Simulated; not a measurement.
A junction of SrTiO3 and SrZrO3 (cubic perovskite type) with the (001) plane, the lattice of SrTiO3, an extra in-plane strain of -2 %, plain interfaces has a valence offset of -0.09 eV and a conduction offset of +1.44 eV (SrZrO3 less SrTiO3; cell of 4/4 layers).

Plane-wave PAW runs of the program at 420 eV without spin–orbit coupling: superlattices relaxed at PBE give the line-up of the potential, and HSE06 the edges of the strained bulks, on coarser meshes and at the points of PBE's edges. Conduction edges are the lowest valleys, and lattices are PBE's, which mostly lie over measured ones. Materials are held in the type named, stable or not, and perovskites are cubic and untilted by symmetry.

The pair is picked from cases where an offset moves by 0.05 eV or more; larger jumps than 0.2 eV per 1 % of strain, or 0.6 eV, are left out as doubtful line-ups.

### Question
How do they change on going to an extra in-plane strain of +3 %, all else kept?

### Answer
The valence offset moves by -0.10 eV to -0.19 eV, and the conduction offset moves by +0.08 eV to +1.52 eV.
